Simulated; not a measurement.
# ZnO: uniaxial strain ε_xx = −1.80 %

The reference is ZnO in the wurtzite structure (space group P6_3mc, No. 186; a = 3.2795 Å, c = 5.2937 Å). Axes: x lies along a and z along c of the hexagonal cell.

It is then changed as follows: uniaxial strain ε_xx = −1.80 %, all other strain components held at zero, atoms relaxed at fixed cell.

Calculations: plane-wave PAW DFT at the PBE level (unnamed code 420 eV), no SOC. Settings: 12×12×6 k-points, 0.05 eV Fermi–Dirac smearing.

| quantity | base | changed | shift |
|---|---|---|---|
| shortest interatomic distance | 1.999 Å | 1.986 Å | -0.0123 Å |
| energy relative to the base (free energy F) | 0 meV/atom | +2.4 meV/atom | +2.4 meV/atom |
| pressure (mean of the normal stresses, compression positive) | 0.00 GPa | 2.41 GPa | +2.41 GPa |
| band gap | 0.74 eV | 0.74 eV | -0.009 eV |
| gap character | direct at Γ | direct at Γ | – |
| electron mass | 0.14 mₑ (at Γ) | 0.14 mₑ (at Γ) | – |
| valence-band top at Γ (three highest levels, from the VBM) | 0.00, 0.00, -0.08 eV | 0.00, -0.04, -0.11 eV | – |
| largest internal atomic displacement | – | 0.013 Å | – |
| stress (xx, yy, zz, yz, xz, xy; compression positive) | – | (3.45, 2.02, 1.75, 0.00, 0.00, 0.00) GPa | – |

Effective masses come from finite differences of ±0.01 Å⁻¹. Whether these cells are dynamically stable was not tested. Labels are those of the standard path for the cell's own space group.
